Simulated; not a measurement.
## Formation energy of Cr_Al in Al (fcc, Fm-3m): levels of theory

Consider the formation energy of Cr_Al in Al (fcc, Fm-3m). Reaction: Cr (bcc) + 63 Al (fcc) → cell A.

A: a supercell of 64 sites of Al (fcc, Fm-3m) with Cr on an Al site (12 Al at 2.80 Å); spin state with PBE: net moment 2.1 μB a cell.

Cr (bcc, Im-3m), 2 atoms in the cell; spin state with PBE: moments up on 1 and down on 1 atoms, net moment 0.0 μB a cell.

Method: PAW, neutral cells at 0 K with nuclei at rest, on structures from PBE. The program runs with its default PAW set. Other levels take these structures. The lattices are those relaxed with PBE, so at other levels the solids can be strained, which adds to the spread. Larger cells are relaxed from a start prepared with the learned potential CHGNet, on a coarser mesh till forces fall under 0.03 eV/Å, which some starts already meet. A dispersion term (D3(BJ), or D4 for r2SCAN) was computed beside these levels and is taken off wherever the name lacks it. Spin states are those reached from the starting moments, not proven ground states. Mesh and cell size may move defect energies by 0.1 eV or more. Cell A has symmetry Fm-3m and got no random move, so less symmetric positions, which may lie lower, weren't tried. The state moves with the level: A has a net moment of 3.1 μB with r2SCAN+D4 and 2.1 μB with PBE.

```csv
Functional,value (eV)
PBE,-0.09
PBE+D3(BJ),0.06
PBEsol,___
RPBE,-0.23
r2SCAN+D4,-0.23
```

### Question
Complete the blanks.

### Answer

- PBEsol, value (eV): 0.09

The levels span 0.32 eV, from RPBE (-0.23) to PBEsol (0.09). They disagree on the sign.

Rough cost of one single point on cell A, against PBEsol's on the same shared machine and with each level's own mesh and cutoff: r2SCAN within a factor of 2.
